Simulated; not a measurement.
Base system: TiB₂ (space group P6/mmm, No. 191).

```xyz
3
Lattice="3.0174 0.0000 0.0000 -1.5087 2.6131 0.0000 0.0000 0.0000 3.1851" Properties=species:S:1:pos:R:3 pbc="T T T"
Ti     0.0000     0.0000     0.0000
B      0.0000     1.7421     1.5925
B      1.5087     0.8710     1.5925
```

Cartesian axes are those of the cell as printed.

Method: plane-wave PAW DFT at the PBEsol level (unnamed code 420 eV), no spin-orbit coupling.

For the base:

```
Item       Result
--------  -------
Pressure  0.0 GPa
```

Perturbation: uniaxial strain ε_zz = +1.37 %, all other strain components held at zero, atoms relaxed at fixed cell.

Q: Estimate the effect on the energy relative to the base.

A: The energy goes up by 2.2 meV/atom.

Q: What happens to the pressure?

A: The pressure (mean of the normal stresses, compression positive) goes from zero to -3.0 GPa.

A case with no gap was solved on a k-mesh chosen for an insulator, which is coarse for it. Without a gap, meshes like the base's 13×13×10 leave anisotropic stresses uncertain by several tenths of a GPa, and small strain energies with them. Stability against distortions was not tested. All final runs are without spin polarisation.
